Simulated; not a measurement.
Start of a relaxation of Zr-slab on MoSSe (a run towards one local minimum of the spacing) (MoSSe trigonal-prismatic (1H); facing atoms over hollows or bridges; layers strained to one cell):

```
CELL_PARAMETERS angstrom
      3.21714     0.00000     0.00000
     -1.60857     2.78612     0.00000
      0.00000     0.00000    31.83000
ATOMIC_POSITIONS crystal
  S  0.66667 0.33333 0.28275
  Mo 0.33333 0.66667 0.33082
  Se 0.66667 0.33333 0.38486
  Zr 0.00000 0.00000 0.47597
  Zr 0.33333 0.66667 0.55639
  Zr 0.00000 0.00000 0.63682
  Zr 0.33333 0.66667 0.71725
```

Calculation: PBE+D3(BJ) (plane waves to 420 eV, PAW). Scalar-relativistic, without spin–orbit coupling; the runs are not spin-polarised. Its k-point mesh 15×15×1, Fermi–Dirac width 0.05 eV. A dipole correction is on.

Held fixed: the whole cell; x and y of atoms 6, 7 are held; free forces relaxed under 0.012 eV/Å.

Task: What does it relax into, and how much energy is released?

Result: The energy falls by 0.332 eV, and the end has space group P3m1, which the start had and the run cannot lower; the largest move of an atom within the cell is 0.468 Å (Se3).

```
CELL_PARAMETERS angstrom
      3.21714     0.00000     0.00000
     -1.60857     2.78612     0.00000
      0.00000     0.00000    31.83000
ATOMIC_POSITIONS crystal
  S  0.66667 0.33333 0.29349
  Mo 0.33333 0.66667 0.34099
  Se 0.66667 0.33333 0.39955
  Zr 0.00000 0.00000 0.46945
  Zr 0.33333 0.66667 0.54747
  Zr 0.00000 0.00000 0.62901
  Zr 0.33333 0.66667 0.70491
```
